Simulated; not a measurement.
# MoTe2: thickness series

Base system: MoTe2 in the 2H-MoS2 type structure (space group P6_3/mmc, No. 194; layered, stacked along the Cartesian z axis).

```xyz
6
Lattice="3.4966 0.0000 0.0000 -1.7483 3.0282 0.0000 0.0000 0.0000 13.6958" Properties=species:S:1:pos:R:3 pbc="T T T"
Mo     0.0000     2.0188    10.2719
Mo     1.7483     1.0094     3.4240
Te     0.0000     2.0188     1.6069
Te     1.7483     1.0094     8.4548
Te     1.7483     1.0094    12.0890
Te     0.0000     2.0188     5.2411
```

Free-standing slabs (3 atom(s) a layer) normal to the stacking axis with 15 Å of vacuum; in-plane cell relaxed.

The values are results of Kohn–Sham DFT with the PBE-D3(BJ) functional, run with PAW and 420 eV plane waves, without spin-orbit coupling, not measurements.

Problem. Only one of these has a direct gap. Which?
A. 4 layers
B. 2 layers
C. 1 layer

Solution. C, 1 layer. Computed: 2 layers: indirect, Γ → K–Γ (44 % along); 4 layers: indirect, Γ → K–Γ (40 % along); 1 layer: direct at K

Spin-orbit coupling, missing from the scalar runs, can matter with Te. No phonon test of stability was made. The program warned that a D3 coordination switch lies within reach, so dispersion energies are less smooth here. k-point labels follow each cell's own Brillouin zone.
